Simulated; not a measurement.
Unnamed-code run on MnRh (P4mm, 2 atoms in the cell): self-consistent single point.

Computed with PBEsol, default PAW files made with PBE (plane waves; the unnamed code).

```xyz
2
Lattice="3.0366 0.0000 0.0000 0.0000 3.0366 0.0000 0.0000 0.0000 3.0366" Properties=species:S:1:pos:R:3 pbc="T T T"
Mn     0.0000     0.0000     0.0500
Rh     1.5183     1.5183     1.5183
```
Moments meant for the start (each program seeds them in its own way; μB, in the order of the atoms Mn Rh): 4.0 1.0.

Reference input (self-consistent single point, DFT, PBEsol, plane waves, default PAW files made with PBE): basis.ecutwfc = 420 eV; kpoints.mp_grid.grid = 11 11 11; hamiltonian.xc = pbesol; hamiltonian.pseudopotentials = {kind: paw} (the program's default PAW files); magnetization.spin_polarized = true; scf.occupations.method = gaussian; scf.occupations.width = 0.1 eV. This run's input differs from it in these lines:

Unnamed-code input:
```diff
@@ -12,3 +12,3 @@
   mp_grid:
-    grid: [11, 11, 11]
+    grid: [19, 19, 19]
 hamiltonian:
```

Output, abridged:

```
SCF iter   1: F=—  HF=-10208.519071 eV  |F-HF|=—  |Δ(HF+E_count)|=         —  Δρ=7.32e-2 (↑7.32e-2 ↓4.80e-2)  dr2=3.05e0  dr2_m=3.23e-1  M=3.968 μB ∫|m|=3.984 μB  β_m=0.30  ethr=3.10e-3  ⟨swp⟩=4.6  Hψ=93665  notcnv=0
Mixer restart at iter 1: flushing history
all-band conjugate gradients solve this SCF's bands
preconditioner: auto → none
   [... lines left out ...]
SCF iter  10: F=—  HF=-10207.604822 eV  |F-HF|=—  |Δ(HF+E_count)|=   2.31e-7  Δρ=5.27e-6 (↑5.27e-6 ↓2.79e-6)  dr2=2.06e-8  dr2_m=9.83e-10  M=4.089 μB ∫|m|=4.138 μB  β_m=0.85  ethr=5.03e-9  ⟨swp⟩=2.1  Hψ=33019  notcnv=0  defer=1617
SCF iter  11: F=-10207.604822 eV  HF=-10207.604822 eV  |F-HF|=1.73e-8  |Δ(HF+E_count)|=   4.63e-9  Δρ=3.98e-6 (↑3.18e-6 ↓3.98e-6)  dr2=1.85e-8  dr2_m=1.28e-10  M=4.089 μB ∫|m|=4.138 μB  ethr=6.44e-11  ⟨swp⟩=6.1  Hψ=92356  notcnv=0
SCF 1 converged in 11 iterations: F = -10207.604822 eV  dr2 = 1.85e-8
Magnetization: 4.0888 μB (18.0444 up, 13.9556 down)
Absolute magnetization: 4.1378 μB (∫|ρ↑−ρ↓|, with the PAW one-centre terms)
Spin contamination: 0.1116 ħ² per cell (⟨S²⟩ above its minimum at these occupations)
Per-site moments (μB) at R_I (Å): [(3.4335144256689745, 1.072995517137107), (0.5337222888642279, 1.072995517137107)]
Free energy (F): -10207.604822 eV
Internal energy: -10207.597203 eV  (E = F + TS)
E sigma→0 (E₀):  -10207.601012 eV
Entropy (-TS):   -0.007619 eV (-3.810 meV/atom)
Fermi energy:    18.360039 eV
--- Forces (eV/Å), atoms counted from 1 ---
  atom   1  Mn    -0.00000000     0.00000000    -0.28452422
  atom   2  Rh     0.00000000     0.00000000     0.28452640
--- Stress (GPa, compression-positive) ---
       -8.816815       0.000000       0.000000
        0.000000      -8.816815       0.000000
        0.000000       0.000000      -8.946811
  P = ⅓ Tr σ = -8.8601 GPa (-88.601 kbar)
  The stress holds the Pulay correction. Without it, at fixed plane waves, as pw.x and ABINIT print it: P = -8.9295 GPa
```

The run converged in 11 iterations. Against the reference run the free energy falls by 1.8 meV/atom, the pressure moves little (-8.96 to -8.86 GPa), the largest force moves little (0.281 to 0.285 eV/Å) and the size of the net moment moves little (2.03 to 2.04 μB/atom).

The starting cell comes from a database of computed structures (which also holds hypothetical and non-ambient phases and stackings), without a prior relaxation at this level. Its lattice was rescaled by up to half a per cent. One atom was moved a little off its site on purpose. The magnetic order is the one reached from the typed start; others were not searched systematically. With a pressure of about -9 GPa the cell is away from its equilibrium volume at this level. The unnamed code's pressure includes its estimate of the finite-basis (Pulay) stress.

Cost on one core of a shared machine: roughly 2 min.
